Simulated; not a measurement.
Bader charge (e) of the atoms of the slab's upper half, from the top down, for a constructed model of the (0001) surface of hcp Re, a layer of Ga in place of the second plane (bottom of the slab: a bare face, its two planes held).

Method: PBE (plane waves to 420 eV, PAW).

Set-up: 6 atoms, 10.9 Å thick at the start; mesh 15x15x1; 0.1 eV smearing; dipole correction on; 2 atoms held, the rest relaxed; held to the start's symmetry, so lower structures may exist; no spin, no spin-orbit, no U. It is one candidate, not shown to be the stable structure of the face.

**Question.** The atoms and their depths (Å) are Re6 0.00, Ga5 2.14, Re4 4.37. Give the Bader charge (e) of each.

**Answer.** Re6 -0.15, Ga5 0.21, Re4 -0.11.
